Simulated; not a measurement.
Start from Pd in the fcc (Cu type) structure (space group Fm-3m, No. 225; relaxed with 0.1 eV smearing).

```
Pd
1.0
    0.00000     1.93885     1.93885
    1.93885     0.00000     1.93885
    1.93885     1.93885     0.00000
Pd
1
Direct
  0.00000   0.00000   0.00000
```

Cartesian axes are those of the cell as printed.

Computed with PBEsol, PAW, 420 eV (no spin-orbit coupling).

Strains are applied to the cell and any free atomic positions relax.

One change was made to it. Results:

| quantity | base | after |
|---|---|---|
| energy relative to the base (free energy F) | 0 meV/atom | +1.1 meV/atom |
| shortest interatomic distance | 2.742 Å | 2.728 Å |

**Question.** What was done to the base?
A) uniaxial strain ε_zz = −1.50 %
B) uniaxial strain ε_zz = −1.00 %
C) uniaxial strain ε_zz = +2.50 %

**Answer.** B, uniaxial strain ε_zz = −1.00 %. For comparison, the energy relative to the base in the other runs: uniaxial strain ε_zz = +2.50 % gives +6.7 meV/atom; uniaxial strain ε_zz = −1.50 % gives +2.6 meV/atom.

Stability against distortions was not tested. The final runs are not spin-polarised. Pd lies near a magnetic instability that expansion can trigger; it was not tested.
